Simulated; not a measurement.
**Effort and miss along a sweep of kpoints.mp_grid.grid: Ba₂HfS₄ (I4/mmm, 7 atoms in the cell)**

Cell: a = 8.6641 Å, b = 8.6641 Å, c = 8.6641 Å, α = 146.82°, β = 146.82°, γ = 47.63°.

Level of theory: LDA (PW92), default PAW files made with PBE (plane waves).

Base settings: basis.ecutwfc = 420 eV; kpoints.mp_grid.grid = 6 6 6; hamiltonian.xc = lda; hamiltonian.pseudopotentials = {kind: paw} (the program's default PAW files); scf.occupations.method = fixed.

Misses are taken against the tightest run, 18 18 18, which need not be fully converged itself. The energy is the free energy per atom.

The count of work is k-points × plane waves × bands × iterations; it is no time, and leaves out set-up, grids and terms that scale otherwise. Core times come from one kind of shared machine and are given to one figure; runs under 30 s give none.

The starting cell comes from a database of computed structures (which also holds hypothetical and non-ambient phases and stackings), without a prior relaxation at this level. In the base run, with a pressure of about -4 GPa the cell is away from its equilibrium volume at this level. The program's pressure includes its estimate of the finite-basis (Pulay) stress.

The runs (kpoints.mp_grid.grid): 1 1 1 | 2 2 2 | 3 3 3 | 4 4 4 | 5 5 5 | 6 6 6 | 8 8 8 | 9 9 9 | 10 10 10 | 12 12 12 | 15 15 15 | 18 18 18.

Problem. Which is the coarsest setting among those run that, with all tighter ones, holds the energy within 20 meV/atom of the reference, and what does it save?

Solution. 3 3 3, off by 12 meV/atom; it needs 0.013 of the reference's count of work.

Problem. Which is the coarsest setting among those run that, with all tighter ones, holds the energy within 10 meV/atom of the reference, and what does it save?

Solution. 4 4 4, off by 2.9 meV/atom; it needs 0.027 of the reference's count of work.

Problem. What does the step from 4 4 4 to 8 8 8 buy?

Solution. It takes the miss in the energy from 2.9 to 0.01 meV/atom, for 4.5 times the count of work.

| kpoints.mp_grid.grid | energy less reference (meV/atom) | pressure less reference (GPa) | largest difference in the force on any atom (eV/Å) | count of work / reference | core time / reference (rough) |
|---|---|---|---|---|---|
| 1 1 1 | 1453.15 | 9.66 | 2.032 | 0.0023 | – |
| 2 2 2 | 75.22 | 0.76 | 0.113 | 0.0083 | – |
| 3 3 3 | 12.34 | 0.15 | 0.021 | 0.013 | – |
| 4 4 4 | 2.91 | 0.04 | 0.008 | 0.027 | – |
| 5 5 5 | 0.70 | 0.01 | 0.001 | 0.037 | – |
| 6 6 6 | 0.17 | 0.00 | 0.000 | 0.062 | – |
| 8 8 8 | 0.01 | 0.00 | 0.000 | 0.12 | – |
| 9 9 9 | 0.00 | 0.00 | 0.000 | 0.16 | – |
| 10 10 10 | 0.00 | 0.00 | 0.000 | 0.21 | 0.2 |
| 12 12 12 | 0.00 | 0.00 | 0.000 | 0.34 | 0.2 |
| 15 15 15 | 0.00 | 0.00 | 0.000 | 0.60 | 1.0 |
| 18 18 18 | 0.00 | 0.00 | 0.000 | 1.0 | 1 |

Keys are those of the program.
